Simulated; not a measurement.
MoS2: S → Se

Start from MoS₂ in the 3R-MoS2 type structure (space group R3m, No. 160; a = 3.175 Å, c = 18.585 Å (hexagonal axes); layered, stacked along the Cartesian z axis).

The change: Se takes the place of S on all its sites; the structure is relaxed again.

Level of theory: r2SCAN+rVV10, PAW, cutoff 500 eV, no SOC. k-mesh 12×12×12 (Γ-centred); smearing 0.05 eV (Fermi–Dirac).

- Volume per atom: 20.65 Å³ (base 18.03 Å³)
- Density: 6.81 g/cm³ (base 4.91 g/cm³)
- c/a ratio: 5.926 (base 5.853)
- Shortest interatomic distance: 2.527 Å (base 2.403 Å)
- Band gap: 1.01 eV (base 1.02 eV)
- Gap character: indirect, T → Γ–S₀ (53 % along) (base indirect, T → k = (0.167, -1/2, -0.167) in the run's primitive reciprocal basis)
- Smallest direct gap: 1.55 eV (base 1.79 eV)
- Hole mass: 1.1 mₑ along k, 0.84 mₑ across (at T) (base 0.85 mₑ along k, 0.69 mₑ across (at T))

Final structure:

```xyz
3
Lattice="1.6541 0.9550 6.5347 -1.6541 0.9550 6.5347 0.0000 -1.9100 6.5347" Properties=species:S:1:pos:R:3 pbc="T T T"
Mo     0.0000     0.0000     0.0002
Se     0.0000     0.0000    14.7248
Se     0.0000     0.0000    11.4132
```

Effective masses come from finite differences of ±0.01 Å⁻¹. Along k means along the line from Γ to the band edge. No phonon test of stability was made. For MoSe2 in this form, whether it has been made was not checked.
